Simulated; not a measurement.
Consider ScCuO2 (space group P6_3/mmc, No. 194; a = 3.203 Å, c = 11.284 Å).

Now apply this change: an isotropic linear strain of −3.20 %; the atoms relax in the strained cell.

Levels (PAW): PBEsol (420 eV, spin-orbit coupling left out); r2SCAN (500 eV, spin-orbit coupling left out); HSE06 (420 eV, without spin-orbit coupling).

One geometry, relaxed with PBEsol, under each level:

```tsv
level	band gap	lowest conduction level above the VBM at special points	pressure
PBEsol	2.32 eV	M 2.32 eV; L 2.63 eV; Γ 3.02 eV; K 3.03 eV	18.88 GPa
r2SCAN	2.57 eV	M 2.57 eV; L 2.88 eV; Γ 3.32 eV; K 3.29 eV	22.41 GPa
HSE06	3.60 eV	M 3.60 eV; L 3.94 eV; Γ 4.60 eV	–
```

Single points use the geometry relaxed with PBEsol. Their cutoffs differ, which shifts pressures a little. HSE06 was sampled on its mesh, a few special points and the semilocal edge points, so its gap is an upper bound. No phonon test of stability was made. No Hubbard U is applied. The final runs are not spin-polarised.
